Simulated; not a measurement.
A junction of SrZrO3 and BaHfO3 (cubic perovskite type) with the (001) plane, the lattice of BaHfO3, plain interfaces has a valence offset of -0.19 eV and a conduction offset of +0.20 eV (BaHfO3 less SrZrO3; cell of 4/4 layers).

Plane-wave PAW runs of the program at 420 eV without spin–orbit coupling: superlattices relaxed at PBE give the line-up of the potential, and HSE06 the edges of the strained bulks, on coarser meshes and at the points of PBE's edges. Conduction edges are the lowest valleys, and lattices are PBE's, which mostly lie over measured ones. Materials are held in the type named, stable or not.

The perovskites are held untilted by symmetry.

The pair is picked from cases where an offset moves by 0.05 eV or more; larger jumps than 0.2 eV per 1 % of strain, or 0.6 eV, are left out as doubtful line-ups.

Task: How do they change on going to the lattice of KTaO3, all else kept?

Result: The valence offset stays within 0.05 eV, at -0.20 eV, and the conduction offset moves by -0.16 eV to +0.04 eV.
